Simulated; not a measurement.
MgSe: response to strain

Take MgSe in the wurtzite structure (space group P6_3mc, No. 186; a cell from a computed database, its experimental status unchecked) as the base.

```
MgSe
1.0
    4.25732     0.00000     0.00000
   -2.12866     3.68695     0.00000
    0.00000     0.00000     6.86377
Mg Se
2 2
Direct
  0.66667   0.33333   0.49802
  0.33333   0.66667   0.99802
  0.66667   0.33333   0.87698
  0.33333   0.66667   0.37698
```

Cartesian axes are those of the cell as printed.

Strains are applied to the cell and any free atomic positions relax; under biaxial strain the out-of-plane vector relaxes too.

The values are results of an electronic-structure code, PBE, PAW, cutoff 420 eV, no spin-orbit coupling, earlier PAW set, not measurements.

Notes on the quantities. energy relative to the base: free energy F.

```json
[
 {"change": "base", "energy relative to the base": "0 meV/atom", "band gap": "2.55 eV", "volume per atom": "26.93 Å³"},
 {"change": "biaxial strain +4.34 %, plane normal [001], relaxed out of plane", "energy relative to the base": "–", "band gap": "2.07 eV", "volume per atom": "28.03 Å³"},
 {"change": "isotropic strain −4.66 %", "energy relative to the base": "+86 meV/atom", "band gap": "3.20 eV", "volume per atom": "23.34 Å³"},
 {"change": "isotropic strain −1.58 %", "energy relative to the base": "+8.9 meV/atom", "band gap": "2.76 eV", "volume per atom": "25.68 Å³"},
 {"change": "uniaxial strain ε_yy = +0.32 %", "energy relative to the base": "+0.1 meV/atom", "band gap": "2.54 eV", "volume per atom": "27.02 Å³"},
 {"change": "uniaxial strain ε_yy = +3.43 %", "energy relative to the base": "(withheld)", "band gap": "(withheld)", "volume per atom": "27.86 Å³"},
 {"change": "uniaxial strain ε_zz = −0.65 %", "energy relative to the base": "+0.2 meV/atom", "band gap": "2.56 eV", "volume per atom": "26.76 Å³"},
 {"change": "uniaxial strain ε_zz = −0.52 %", "energy relative to the base": "+0.2 meV/atom", "band gap": "2.56 eV", "volume per atom": "26.79 Å³"},
 {"change": "tensor shear ε_xz = −0.27 %", "energy relative to the base": "0.0 meV/atom", "band gap": "2.55 eV", "volume per atom": "26.93 Å³"},
 {"change": "tensor shear ε_xy = −1.09 %", "energy relative to the base": "+0.6 meV/atom", "band gap": "2.55 eV", "volume per atom": "26.93 Å³"}
]
```

**Question.** Some entries are withheld; estimate them.

**Answer.** 
- uniaxial strain ε_yy = +3.43 %, energy relative to the base: +6.6 meV/atom
- uniaxial strain ε_yy = +3.43 %, band gap: 2.35 eV

No phonon test of stability was made. This is not the structure that MgSe has at room temperature and ambient pressure.
